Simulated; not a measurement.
Base system: ZrO₂ (space group P4_2/nmc, No. 137; a = 3.621 Å, c = 5.284 Å).

(Cell as relaxed with PBE.)

Levels (PAW, earlier PAW set): PBE (420 eV, without spin-orbit coupling); PBEsol (420 eV, scalar-relativistic without spin-orbit coupling).

Each level relaxes its own structure.

```json
[
 {"base": "volume per atom", "PBE": "11.55 Å³", "PBEsol": "11.09 Å³"},
 {"base": "lattice parameter a", "PBE": "3.621 Å", "PBEsol": "3.584 Å"},
 {"base": "band gap", "PBE": "4.04 eV", "PBEsol": "4.00 eV"}
]
```

Perturbation: electrons 5.0×10^21 cm⁻³, on a uniform background at fixed cell.

```csv
quantity,PBE,PBEsol
gap character,"indirect, k = (0.231, 0.231, 0) in the run's primitive reciprocal basis → Γ","indirect, M–Γ (56 % along) → Γ"
gap between the host's bands,4.16 eV,4.12 eV
shift of the gap caused by the change,+0.12 eV,+0.11 eV
Fermi level relative to the doped band's edge (positive inside the band; to 0.05 eV),+0.45 eV,+0.50 eV
```

They agree on the gap character: both gaps are indirect, from nearly the same point on the Γ–M line to Γ, and the two labels differ only through the sampling of k. PBE's gap between the host's bands lies 0.04 eV above PBEsol's. Neither level is exact; PBEsol is the comparison here, not a measurement.

Carriers are added with a uniform compensating background; total energy and stress of such cells depend on the potential's zero and are not compared; many-body gap narrowing is missing at this level. No phonon test of stability was made. This is not the structure that ZrO2 has at room temperature and ambient pressure.
